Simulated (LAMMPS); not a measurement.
Symmetric tilt boundaries about [111] in Cu (fcc) at 0 K, each the lowest of many starting structures.

Model: classical force field (static), pair style eam/alloy, file AlCu.eam.alloy (LAMMPS).

```
rotation (°)      energy   Σ  excess volume       plane
------------  ----------  --  -------------  ----------
13.2          0.570 J/m²  57         0.19 Å      (7-81)
17.9          0.757 J/m²  31         0.24 Å   (7 4 -11)
21.8          0.741 J/m²  21         0.26 Å      (4-51)
27.8          0.856 J/m²  13         0.28 Å      (52-7)
32.2          0.859 J/m²  39         0.26 Å      (5-72)
38.2          0.841 J/m²   7         0.24 Å      (2-31)
42.1          0.859 J/m²  93         0.24 Å   (7 -11 4)
50.6          0.804 J/m²  37         0.18 Å  (10 1 -11)
```
